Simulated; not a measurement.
**A computed series for GaSb: response to strain**

Start from GaSb in the zinc blende structure (space group F-43m, No. 216; a = 6.049 Å). Axes: x, y, z lie along the cube axes.

Strains are applied to the cell and any free atomic positions relax.

Level of theory: LDA, scalar-relativistic without spin-orbit coupling.

Candidates:
(a) tensor shear ε_xy = +0.57 %
(b) tensor shear ε_xy = +1.43 %
(c) tensor shear ε_xy = +0.86 %
(d) tensor shear ε_xy = +1.71 %

Notes on the quantities. energy relative to the base: free energy F.

**Question.** Order them by energy relative to the base, highest first.

**Answer.** (d) tensor shear ε_xy = +1.71 % (+4.2 meV/atom), (b) tensor shear ε_xy = +1.43 % (+3.0 meV/atom), (c) tensor shear ε_xy = +0.86 % (+1.1 meV/atom), (a) tensor shear ε_xy = +0.57 % (+0.5 meV/atom)

Stability against distortions was not tested. The final runs are not spin-polarised.
